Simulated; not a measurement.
Start from GaN in the zinc blende structure (space group F-43m, No. 216).

```xyz
2
Lattice="0.0000 2.2277 2.2277 2.2277 0.0000 2.2277 2.2277 2.2277 0.0000" Properties=species:S:1:pos:R:3 pbc="T T T"
Ga     0.0000     0.0000     0.0000
N      1.1138     1.1138     1.1138
```

Cartesian axes are those of the cell as printed.

Calculations: LDA, no spin-orbit coupling.

Strains are applied to the cell and any free atomic positions relax.

One change was made to it. Results:

```csv
quantity,base,after
shortest interatomic distance,3.646 bohr,3.670 bohr
energy relative to the base (free energy F),0 meV/atom,+3.9 meV/atom
```

Question: Which change produced these results?
(A) uniaxial strain ε_zz = −2.50 %
(B) uniaxial strain ε_zz = +3.00 %
(C) uniaxial strain ε_zz = +2.00 %
(D) uniaxial strain ε_zz = +0.50 %
(E) uniaxial strain ε_zz = −0.50 %

Answer: C, uniaxial strain ε_zz = +2.00 %. For comparison, the energy relative to the base in the other runs: uniaxial strain ε_zz = −2.50 % gives +6.3 meV/atom; uniaxial strain ε_zz = +0.50 % gives +0.2 meV/atom; uniaxial strain ε_zz = +3.00 % gives +8.8 meV/atom; uniaxial strain ε_zz = −0.50 % gives +0.2 meV/atom.

Stability against distortions was not tested. This is not the structure that GaN has at room temperature and ambient pressure.
